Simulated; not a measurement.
Consider MgSe in the rock salt structure (space group Fm-3m, No. 225; a = 5.508 Å). Axes: x, y, z lie along the cube axes.

All numbers come from PBE, PAW, 420 eV (scalar-relativistic without spin-orbit coupling).

Perturbation: the cell is compressed by 2.50 % along z with no lateral relaxation; the atoms relax in the strained cell.

Problem. Predict the stress tensor and what it implies for the stiffness.

Solution. Stress of the strained cell less that of the base (GPa, compression positive):
```
   0.90    0.00    0.00
   0.00    0.90    0.00
   0.00    0.00    3.32
```

Then −Δσ_ii/ε with ε = -0.0250 gives secant stiffness values (nonlinear terms included at this strain): C33 ≈ 133 GPa, C13 ≈ 36 GPa and C23 ≈ 36 GPa.

As a check, the harmonic strain energy −½ V₀ Δσ:ε is 5.4 meV/atom; the computed energy rise is 5.2 meV/atom.

Whether these cells are dynamically stable was not tested.
